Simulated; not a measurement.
Worked example: relaxation of the atoms of K4Br2O (I4/mmm, lowered to I4mm by moving one atom; 7 atoms in the cell).

Level of theory: LDA (PW92), default PAW files made with PBE (plane waves).

The change in words: one atom moved by 0.15 angstrom; relax: default → atoms; relax.f_tol: default → 0.001 eV/Å. Reference geometry:
```
K4Br2O
1.0
   -2.58412     2.58412     8.29099
    2.58412    -2.58412     8.29099
    2.58412     2.58412    -8.29099
K Br O
4 2 1
Direct
  0.15485   0.15485   0.00000
  0.84515   0.84515   0.00000
  0.50000   0.00000   0.50000
  0.00000   0.50000   0.50000
  0.35585   0.35585   0.00000
  0.64415   0.64415   0.00000
  0.00000   0.00000   0.00000
```

Reference input (self-consistent single point, DFT, LDA (PW92), plane waves, default PAW files made with PBE): basis.ecutwfc = 420 eV; kpoints.mp_grid.grid = 5 5 5; hamiltonian.xc = lda; hamiltonian.pseudopotentials = {kind: paw} (the program's default PAW files); scf.occupations.method = fixed. This run's input differs from it in these lines:

```diff
@@ -6,3 +6,3 @@
   atoms:
-    - { symbol: K, position: [0.154850, 0.154850, 0.000000] }
+    - { symbol: K, position: [0.163896, 0.163896, 0.000000] }
     - { symbol: K, position: [0.845150, 0.845150, 0.000000] }
@@ -22,2 +22,4 @@
   occupations: { method: fixed }
+relax:
+  f_tol: 0.001
 output:
```

Log, with long lists cut:

```
   [... SCF lines of the steps left out ...]
relax step   1: F+E_penalty+E_count = -11935.78146711 eV  Δ(F+E_penalty+E_count) = +0.000e0 eV  max|allowed force component| = 5.015e-1 eV/Å  Δτ_max = 0.0000 Å  (7 SCF iters, dr2 threshold 1.00e-7 eV, accepted)
relax step   2: F+E_penalty+E_count = -11935.82814715 eV  Δ(F+E_penalty+E_count) = -4.668e-2 eV  max|allowed force component| = 1.811e-1 eV/Å  Δτ_max = 0.1341 Å  (5 SCF iters, dr2 threshold 1.57e-5 eV, accepted)
relax step   3: F+E_penalty+E_count = -11935.84113579 eV  Δ(F+E_penalty+E_count) = -1.299e-2 eV  max|allowed force component| = 4.620e-2 eV/Å  Δτ_max = 0.0472 Å  (5 SCF iters, dr2 threshold 2.05e-6 eV, accepted)
relax step   4: F+E_penalty+E_count = -11935.84310966 eV  Δ(F+E_penalty+E_count) = -1.974e-3 eV  max|allowed force component| = 7.085e-3 eV/Å  Δτ_max = 0.0319 Å  (6 SCF iters, dr2 threshold 1.39e-7 eV, accepted)
relax step   5: F+E_penalty+E_count = -11935.84316667 eV  Δ(F+E_penalty+E_count) = -5.701e-5 eV  max|allowed force component| = 5.986e-4 eV/Å  Δτ_max = 0.0055 Å  (6 SCF iters, dr2 threshold 3.14e-9 eV, accepted)
relax step   6: F+E_penalty+E_count = -11935.84316667 eV  Δ(F+E_penalty+E_count) = -1.528e-10 eV  max|allowed force component| = 6.012e-4 eV/Å  Δτ_max = 0.0000 Å  (2 SCF iters, accepted)
the relaxation is at rest under the 8 symmetry operations that the run kept from its start: a minimum is not shown …
Stability not checked: this state was not tested for a lower state beside it, because too few of the mixer's solves of this state at the end of the SCF gave a …
Free energy (F): -11935.843167 eV
Internal energy: -11935.843167 eV  (E = F + TS)
E sigma→0 (E₀):  -11935.843167 eV
Fermi energy:    3.714080 eV
--- Forces (eV/Å), atoms counted from 1 ---
  atom   1  K     -0.00000000    -0.00000000    -0.00035872
  atom   2  K      0.00000000     0.00000000     0.00035974
   [... lines left out ...]
    - { symbol: K, position: [0.0012909532621066054, 0.5012909532621066, 0.5] }
    - { symbol: Br, position: [0.36035588228427207, 0.36035588228427207, -3.6932052224287723e-35] }
    - { symbol: Br, position: [0.6422332914745528, 0.6422332914745528, 2.828130125283294e-35] }
    - { symbol: O, position: [0.0012915097874239864, 0.0012915097874239864, 2.6617695296783945e-36] }
```

The run converged. 

Summary of the result:
- Free energy E − TS (on the zero of these files): -11935.8432 eV
- Top of the valence band (on the code's own zero): 3.71 eV
- Gap on the k-point mesh: 0.88 eV
- Pressure: -1.81 GPa
- Relaxation steps: 6

The starting cell comes from a database of computed structures (which also holds hypothetical and non-ambient phases and stackings), without a prior relaxation at this level. Its lattice was rescaled by up to half a per cent. For this run, on top of that: one atom moved by 0.15 angstrom. The relaxation keeps the symmetry of its start, so its end need not be a minimum. The program's pressure includes its estimate of the finite-basis (Pulay) stress.

Cost on one core of a shared machine: roughly 70 s.

Keys are those of the program.
